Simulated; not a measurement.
Rock-salt TbN, treated with r²SCAN (PAW).

Numerical settings: plane-wave cutoff 560 eV, 20×20×20 k mesh, Fermi–Dirac smearing 0.05 eV, spin-polarised with parallel moments, scalar-relativistic PAW data made under PBE.

A third-order Birch–Murnaghan fit to the energies gives V0 = 14.657 Å³/atom, B0 = 154 GPa, B′ = 4.1.

| V (Å³/atom) | P (GPa) |
|---|---|
| 13.777 | 10.83 |
| 14.070 | [?] |
| 14.363 | [?] |
| 14.656 | 0.01 |
| 14.950 | -2.90 |
| 15.243 | [?] |
| 15.536 | [?] |

Q: Estimate the withheld pressures from this fit; the answers are the runs' own values.

A: 
- 14.070, P (GPa): 6.84
- 14.363, P (GPa): 3.24
- 15.243, P (GPa): -5.55
- 15.536, P (GPa): -7.95

The formula P = (3/2) B0 (x^(7/3) − x^(5/3)) [1 + (3/4)(B′ − 4)(x^(2/3) − 1)] with x = V0/V meets the computed pressures within 0.03 GPa when these rounded values are put in.

Measured, for comparison: equilibrium volume per atom 14.90 Å³/atom (temperature not stated, not corrected to a static lattice; as tabulated in Natali et al. (2013), arXiv:1208.2410). Computed less measured: equilibrium volume per atom -1.6 %. A static lattice is as a rule a little smaller and stiffer than an uncorrected measurement, which can account for part of this in the equilibrium volume per atom.

Note: the magnetic order was assumed, not searched for or taken from measurement; the 4f shell is treated without U or exact exchange, so its levels and filling can be wrong.

Spin–orbit coupling is not included.

Cost on a shared machine: roughly 18 core-minutes.
